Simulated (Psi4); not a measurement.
Psi4 1.11, unrestricted B3LYP/def2-svp: Cu(Cl)(fmdH)(NH3)2 ([NH3]->[Cu]1(<-[NH3])([Cl])[NH]C=[NH]->1), charge 0, multiplicity 2, 16 atoms. The geometry is a generated start, not checked to be a minimum at this level.

- task: energy
- method: b3lyp
- basis: def2-svp
- memory: 3 GB
- maxiter: 100
- keys of the molecule block: symmetry c1
- scf_type: df (default)
- diis_max_vecs: 10 (default)
- e_convergence: 1e-06 (default)
- d_convergence: 1e-06 (default)
- dft_radial_points: 75 (default)
- dft_spherical_points: 302 (default)
- basis functions: 164
- grid points: 340699

```xyz
16

Cu     0.4163     0.0083     0.2247
Cl     2.6100     0.2534    -0.2404
C     -1.1528     1.3266     1.4137
N     -1.3062     0.0415     1.2544
N     -0.1021     1.7955     0.8014
H     -1.8404     1.9565     1.9878
H     -2.0894    -0.4141     1.6977
H      0.1698     2.7583     0.9079
N      0.7803    -2.0214     0.2293
H      0.2323    -2.5506    -0.4360
H      0.7183    -2.4395     1.1484
H      1.7529    -1.9719    -0.0663
N     -0.0381     0.2499    -1.9824
H     -0.5234     1.1304    -2.0964
H     -0.5295    -0.4713    -2.4939
H      0.9022     0.3484    -2.3499
```

Charge 0 and multiplicity 2 are set for this test and not shown to be the ground state.

With the defaults (diis = true, scf_initial_accelerator = adiis, damping_percentage = 0, guess = auto, which took SAD, soscf = false, level_shift = 0, level_shift_cutoff = 0.01) it converges in 16 SCF iterations. One run each on 2 threads, with these changes:
- guess = modhuckel
- guess = core
- guess = gwh
- level_shift = 0.5, level_shift_cutoff = 0.001
- diis = false, scf_initial_accelerator = none, damping_percentage = 60
- guess = sapgau
- guess = huckel
- soscf = true
- damping_percentage = 20

Which runs fail or end elsewhere than the default run?

No convergence: diis = false, scf_initial_accelerator = none, damping_percentage = 60 (the run ends without SCF convergence in 100 iterations). The rest reach the solution of the defaults.

```
setting                                                                SCF iterations  JK calls             end
---------------------------------------------------------------------  --------------  --------  --------------
soscf = true                                                                       11        37   same solution
guess = sapgau                                                                     14        14   same solution
level_shift = 0.5, level_shift_cutoff = 0.001                                      15        16   same solution
the defaults                                                                       16        17   same solution
guess = huckel                                                                     16        46   same solution
guess = modhuckel                                                                  17        47   same solution
guess = gwh                                                                        22        22   same solution
guess = core                                                                       22        22   same solution
damping_percentage = 20                                                            33        34   same solution
diis = false, scf_initial_accelerator = none, damping_percentage = 60             100       101  no convergence
```

An SOSCF iteration holds several JK calls; a Hückel guess adds calls on atoms. 1 further run of the study ended by our limits or in an error and is left out.
